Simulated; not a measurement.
Rock-salt ZnO (high-pressure phase) was calculated with revPBE (PAW).

Run with plane-wave cutoff 520 eV, 14×14×14 k mesh, Fermi–Dirac smearing 0.01 eV, scalar-relativistic PAW data made under PBE.

Response to compression and expansion:

| V (Å³/atom) | P (GPa) | direct gap at Γ (eV) | smallest gap on the k mesh (eV) |
|---|---|---|---|
| 9.760 | 10.94 | 2.357 | 0.977 |
| 9.968 | 6.87 | 2.182 | 0.882 |
| 10.175 | 3.24 | 2.017 | 0.791 |
| 10.383 | -0.01 | 1.861 | 0.704 |
| 10.591 | -2.92 | 1.712 | 0.622 |
| 10.798 | -5.52 | 1.571 | 0.542 |
| 11.006 | -7.85 | 1.436 | 0.466 |

The fundamental gap (0.70 eV at the equilibrium volume, with added k points) lies elsewhere than Γ–Γ.

Note: the relaxation could not lower the start's symmetry, so the cell can be a saddle point above a distorted one.
